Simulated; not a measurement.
# A computed series for InN: response to strain

The reference is InN in the wurtzite structure (space group P6_3mc, No. 186; a = 3.5369 Å, c = 5.7136 Å). Axes: x lies along a and z along c of the hexagonal cell.

Strains are applied to the cell and any free atomic positions relax; under biaxial strain the out-of-plane vector relaxes too.

Level of theory: PBEsol/PAW, no spin-orbit coupling.

Notes on the quantities. pressure: mean of the normal stresses, compression positive.

```tsv
variant	band gap	volume per atom	pressure
base	zero	15.48 Å³	0.0 GPa
biaxial strain −1.72 %, plane normal [001], relaxed out of plane	zero	15.15 Å³	3.0 GPa
biaxial strain −1.12 %, plane normal [001], relaxed out of plane	zero	15.26 Å³	1.9 GPa
biaxial strain +3.68 %, plane normal [001], relaxed out of plane	zero	16.12 Å³	-5.4 GPa
isotropic strain −5.62 %	0.21 eV	13.01 Å³	35.0 GPa
isotropic strain −2.54 %	zero	14.33 Å³	12.5 GPa
isotropic strain −1.10 %	zero	14.97 Å³	4.9 GPa
uniaxial strain ε_xx = −3.11 %	zero	14.99 Å³	…
uniaxial strain ε_yy = +2.87 %	zero	15.92 Å³	-3.7 GPa
uniaxial strain ε_yy = +5.93 %	zero	16.39 Å³	-7.0 GPa
```

What belongs in the blanks?


- uniaxial strain ε_xx = −3.11 %, pressure: 4.6 GPa

The mesh was chosen for an insulator and is coarse for the gapless case. Whether these cells are dynamically stable was not tested. The final runs are not spin-polarised. Gaps under 0.05 eV, about the width of the smearing, are given as zero. A zero or small gap of InN can be the functional's error rather than a property of the material.
